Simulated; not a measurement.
The starting structures come from a database of crystals and need not be the phases stable at ambient conditions.

 Where the default PAW files enter, the runs use the earlier of the program's two default sets.

## Evanescent states of WO$_{3}$ (P-42_1m, not sure to be the ambient phase, 16 atoms a cell, 14.5 Å³ an atom, -11 GPa at this level) along the normal of (110)

The numbers are results of PBEsol (plane waves, PAW), not measurements.

The gap is the functional's own. No spin-orbit coupling. Mid-gap values are interpolated on the energy grid.

Energies count from the valence-band top; κ is the least over a 8×4 mesh across the current.

```json
[
 {"E (eV)": "0.03", "κ (1/Å)": "0.097", "where": "off Γ"},
 {"E (eV)": "0.09", "κ (1/Å)": "0.145", "where": "Γ"},
 {"E (eV)": "0.15", "κ (1/Å)": "0.141", "where": "Γ"},
 {"E (eV)": "0.21", "κ (1/Å)": "0.137", "where": "Γ"},
 {"E (eV)": "0.27", "κ (1/Å)": "0.132", "where": "Γ"},
 {"E (eV)": "0.33", "κ (1/Å)": "0.127", "where": "Γ"},
 {"E (eV)": "0.39", "κ (1/Å)": "0.120", "where": "Γ"},
 {"E (eV)": "0.45", "κ (1/Å)": "0.111", "where": "Γ"},
 {"E (eV)": "0.51", "κ (1/Å)": "0.102", "where": "Γ"},
 {"E (eV)": "0.57", "κ (1/Å)": "0.090", "where": "Γ"},
 {"E (eV)": "0.63", "κ (1/Å)": "0.074", "where": "Γ"},
 {"E (eV)": "0.69", "κ (1/Å)": "0.053", "where": "Γ"}
]
```

Q: How thick must the barrier be to attenuate the transmission by 10^8 when the electrodes' Fermi level lies at 0.51 eV, and what attenuation does that film give at 0.03 eV?

A: d = 8 ln 10 / (2 × 0.102) = 90.3 Å. At 0.03 eV it gives 8 × 0.097/0.102 = 7.6 decades.
